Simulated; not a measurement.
The reference is Ir in the fcc (Cu type) structure (space group Fm-3m, No. 225; relaxed with 0.1 eV smearing).

```xyz
1
Lattice="0.0000 1.9358 1.9358 1.9358 0.0000 1.9358 1.9358 1.9358 0.0000" Properties=species:S:1:pos:R:3 pbc="T T T"
Ir     0.0000     0.0000     0.0000
```

Cartesian axes are those of the cell as printed.

The values are results of PBE, PAW, 420 eV (without spin-orbit coupling), not measurements.

Base values:

| Property | Value |
|---|---|
| Pressure | 0.0 GPa |

Now apply this change: uniaxial strain ε_zz = −2.50 %, all other strain components held at zero, atoms relaxed at fixed cell.

Predict the new energy relative to the base.

The energy grows by 17 meV/atom.

What does the calculation give for the pressure after the change?

The pressure (mean of the normal stresses, compression positive) goes from zero to 9.5 GPa.

Stability against distortions was not tested. All final runs are without spin polarisation.
